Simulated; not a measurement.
Results of r²SCAN (plane waves, PAW) for Cs3Sb (Fm-3m, No. 225; cell taken from a computed entry).

Settings: plane-wave cutoff 560 eV, 8×8×8 k mesh, Fermi–Dirac smearing 0.01 eV, scalar-relativistic PAW data made under PBE.

Cell (relaxed with PBEsol):

```
Cs3Sb
1.0
    0.00000     4.51513     4.51513
    4.51513     0.00000     4.51513
    4.51513     4.51513     0.00000
Cs Sb
3 1
Direct
  0.75000   0.75000   0.75000
  0.25000   0.25000   0.25000
  0.50000   0.50000   0.50000
  0.00000   0.00000   0.00000
```

### Question
What does this level give for the band gap, smallest direct gap on the k points sampled and direct gap at Γ?

### Answer

* **band gap**: 1.33 eV
* **smallest direct gap on the k points sampled**: 1.51 eV
* **direct gap at Γ**: 1.79 eV

Note: cell and atoms aren't relaxed at this level (pressure 0.8 GPa); this cell isn't known to be the ambient phase, and symmetry holds it in the calculation.

Spin–orbit coupling is not included; with these elements it can move the gap by several tenths of an eV or more.
